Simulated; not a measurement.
Unnamed-code run on the (001) slab of Y (cut from a parent of space group no. 194; 4 atoms in the cell): self-consistent single point.

Method: PBEsol, PAW files made with PBE (plane waves; the unnamed code).

```xyz
4
Lattice="3.6212 0.0000 0.0000 -1.8106 3.1361 0.0000 0.0000 0.0000 24.7385" Properties=species:S:1:pos:R:3 pbc="T T T"
Y      0.0580    -0.0310    16.7400
Y     -0.0427     0.0181    10.9188
Y      0.0248     2.0982     8.0373
Y      1.7705     1.0507    13.7809
```

Reference input (self-consistent single point, DFT, PBEsol, plane waves, PAW files made with PBE): kpoints.mp_grid.grid = 11 11 1; hamiltonian.xc = pbesol; hamiltonian.pseudopotentials = {kind: paw} (an earlier, softer set of the program's PAW files); scf.occupations.method = cold; scf.occupations.width = 0.272 eV. This run's input differs from it in these lines:

Unnamed-code input:
```diff
@@ -16,3 +16,3 @@
 scf:
-  occupations: { method: cold, width: 0.272 }
+  occupations: { method: cold, width: 0.05 }
 output:
```

The program printed (abridged):

```
SCF iter   1: F=—  HF=-15180.805220 eV  |F-HF|=—  |Δ(HF+E_count)|=         —  Δρ=2.02e-2  dr2=3.17e1  ethr=3.10e-3  ⟨swp⟩=8.1  Hψ=7862  notcnv=0
all-band conjugate gradients solve this SCF's bands
preconditioner: auto → LDOS
SCF iter   2: F=—  HF=-15179.980743 eV  |F-HF|=—  |Δ(HF+E_count)|=   8.24e-1  S|Δr|=    0.00e0  Δρ=2.13e-2  dr2=4.07e1  ethr=3.10e-3  ⟨swp⟩=4.0  Hψ=4267  notcnv=0  defer=24
   [... lines left out ...]
SCF iter  11: F=—  HF=-15178.689645 eV  |F-HF|=—  |Δ(HF+E_count)|=   5.40e-5  S|Δr|=    0.00e0  Δρ=8.24e-6  dr2=1.04e-6  ethr=9.76e-8  ⟨swp⟩=1.4  Hψ=1715  notcnv=0  defer=24
SCF iter  12: F=—  HF=-15178.689645 eV  |F-HF|=—  |Δ(HF+E_count)|=   1.74e-8  S|Δr|=    0.00e0  Δρ=3.24e-6  dr2=2.27e-7  ethr=2.37e-9  ⟨swp⟩=2.2  Hψ=1992  notcnv=0  defer=24
SCF iter  13: F=-15178.689645 eV  HF=-15178.689645 eV  |F-HF|=2.09e-8  |Δ(HF+E_count)|=  9.93e-10  S|Δr|=    0.00e0  Δρ=1.51e-6  dr2=3.71e-8  ethr=2.27e-10  ⟨swp⟩=9.0  Hψ=7610  notcnv=0
SCF 1 converged in 13 iterations: F = -15178.689645 eV  dr2 = 3.71e-8
Stability not checked (fill_not_monotonic)
Free energy (F): -15178.689645 eV
Internal energy: -15178.682697 eV  (E = F + TS)
E sigma→0 (E₀):  -15178.687329 eV
Entropy (-TS):   -0.006948 eV (-1.737 meV/atom)
Fermi energy:    2.743811 eV
--- Forces (eV/Å), atoms counted from 1 ---
  atom   1  Y     -0.04935563     0.01804684    -0.42367746
  atom   2  Y      0.03318976    -0.01072305    -0.20993238
  atom   3  Y     -0.02436296     0.00262783     0.28139911
  atom   4  Y      0.04052793    -0.00995149     0.35219721
--- Stress (GPa, compression-positive) ---
       -1.688664       0.034011      -0.057672
        0.034011      -1.663396       0.039352
       -0.057672       0.039352      -1.293925
  P = ⅓ Tr σ = -1.5487 GPa (-15.487 kbar)
  The stress holds the Pulay correction. Without it, at fixed plane waves, as pw.x and ABINIT print it: P = -1.5504 GPa
```

The run converged in 13 iterations. Against the reference run the free energy goes up by 7.8 meV/atom and the largest force stays at 0.427 eV/Å.

The starting cell was generated: these elements placed on a structure prototype, without a prior relaxation; it need not be a known phase or ordering of this composition. The slab is cut from that crystal, and its faces are unrelaxed. Its atoms were displaced at random.

Cost on one core of a shared machine: roughly 70 s.
